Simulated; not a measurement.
# (InP)7/(CdTe)7 zinc blende (110) superlattice on AlSb (the substrate's cell is 0.1 % off cubic on its mesh, so the two in-plane strains differ)

A (110) superlattice of 7 layers of InP and 7 of CdTe (both in the zinc blende type), in-plane lattice that of AlSb; the cell holds In7P7Cd7Te7; the substrate's cell, relaxed on its own mesh, departs from cubic by 0.1 %.

The numbers are results of PBE (plane waves to 420 eV, PAW), not measurements. Scalar-relativistic, without spin–orbit coupling; with elements this heavy it can move edges by tenths of an eV. Its k-point mesh 6×4×1, Fermi–Dirac width 0.01 eV.

The period is 31.71 Å and the in-plane lattice vector is 4.404 Å. The strain of bulk InP held on this lattice, in plane and along the normal is +4.51 and +4.38 %, then -2.38 % and the strain of bulk CdTe held on this lattice, in plane and along the normal is -5.89 and -6.01 %, then +5.99 %. The PBE gap of the superlattice over the mesh and listed points off it is under 0.05 eV, a closing that PBE's small gaps can cause.

```xyz
28
Lattice="4.4035 0.0000 0.0000 0.0000 6.2199 0.0000 0.0000 0.0000 31.7088" Properties=species:S:1:pos:R:3 pbc="T T T"
In     0.0000     0.0932     0.1361
P      2.2018     1.5041     0.0360
In     2.2018     3.1187     2.0707
P      0.0000     4.6050     2.0867
In     0.0000     0.0074     4.1420
P      2.2018     1.5094     4.1327
In     2.2018     3.1120     6.1927
P      0.0000     4.6146     6.1927
In     0.0000     0.0074     8.2435
P      2.2018     1.5094     8.2527
In     2.2018     3.1187    10.3148
P      0.0000     4.6050    10.2988
In     0.0000     0.0932    12.2494
P      2.2018     1.5041    12.3495
Cd     2.2018     2.9306    14.4544
Te     0.0000     4.7235    14.6544
Cd     0.0000    -0.0376    17.1111
Te     2.2018     1.6936    17.0579
Cd     2.2018     3.0487    19.5514
Te     0.0000     4.7792    19.5752
Cd     0.0000    -0.0491    22.0471
Te     2.2018     1.6794    22.0471
Cd     2.2018     3.0487    24.5429
Te     0.0000     4.7792    24.5190
Cd     0.0000    -0.0376    26.9832
Te     2.2018     1.6936    27.0364
Cd     2.2018     2.9306    29.6399
Te     0.0000     4.7235    29.4399
```
